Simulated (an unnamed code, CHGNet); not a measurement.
For YGe (Cmcm, No. 63, 4 atoms in the cell; start mp-9971), the machine-learned potential CHGNet-r²SCAN (trained on r²SCAN data) gives:

* **equilibrium volume per atom**: 23.04 Å³/atom
* **enthalpy of formation**: -1.043 eV/atom

Q: What does PBE-D4 (unnamed code, plane waves, PAW) give for the same quantities?

A: 
- equilibrium volume per atom: 22.29 Å³/atom (decreases by 3.3 %)
- formation enthalpy: -0.948 eV/atom (moves by +0.095 eV/atom)

Changes are worked out from the printed values.

Unless a cell is named, each level is at its own relaxed cell (CHGNet-r²SCAN 23.04, PBE-D4 22.29 Å³/atom).

Caveats: the relaxation could not lower the start's symmetry, so the cell can be a saddle point above a distorted one (CHGNet-r²SCAN, PBE-D4). The unnamed code's density-functional and Hartree–Fock values are scalar-relativistic unless marked +SOC, with PAW data made under PBE.

A start named mp-… is a Materials Project structure, which need not be a measured phase.
